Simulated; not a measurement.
Take GaN in the wurtzite structure (space group P6_3mc, No. 186; a = 3.1831 Å, c = 5.1836 Å) as the base.

The other end (x = 1) is InN in the wurtzite structure (space group P6_3mc, No. 186): 15.59 Å³/atom, gap 0.07 eV.

Level of theory: Kohn–Sham DFT with the r2SCAN functional, run with PAW and 500 eV plane waves, spin-orbit coupling left out.

Before the change:

The band gap is 2.35 eV and the valence-band top at Γ is 0.00, 0.00, -0.04 eV.

Modification: In replaces 83.3 % of the Ga, ordered in a cell of 12 atoms (starting symmetry Cm) and fully relaxed.

Tabulated Pauling electronegativity and covalent radius: Ga 1.81, 1.22 Å; In 1.78, 1.42 Å.

Starting cell:

```
In5GaN6
1.0
   -3.48234     0.00000     0.00000
    1.74117    -3.01579    -5.67090
    0.00000    -6.03158     5.67090
In Ga N
5 1 6
Cartesian
  0.00000  -8.04211   0.00561
 -1.74117  -5.02632   0.00561
  0.00000  -2.01053   0.00561
 -1.74117  -7.03685   2.84105
  0.00000  -4.02106   2.84105
  0.00000  -4.02106  -2.82984
  0.00000  -2.01053  -2.13106
 -1.74117  -5.02632   3.53984
 -1.74117  -5.02632  -2.13106
 -1.74117  -7.03685   0.70439
  0.00000  -4.02106   0.70439
 -1.74117  -1.00526   0.70439
```

Task: Predict the new band gap.

Result: The band gap falls by 2.12 eV to 0.23 eV.

Task: Predict the new mixing energy.

Result: The mixing energy comes out as +0.03 eV/atom (to 0.01 eV only: unlike meshes or grids).

Task: How does this affect the valence-band top at Γ?

Result: The valence-band top at Γ (three highest levels, from the VBM) becomes 0.00, -0.05, -0.10 eV (base: 0.00, 0.00, -0.04 eV).

These are small ordered cells, not random alloys; other orderings at the same x differ. No phonon test of stability was made. The zero or small gap of In5GaN6 and InN can change with the level of theory.
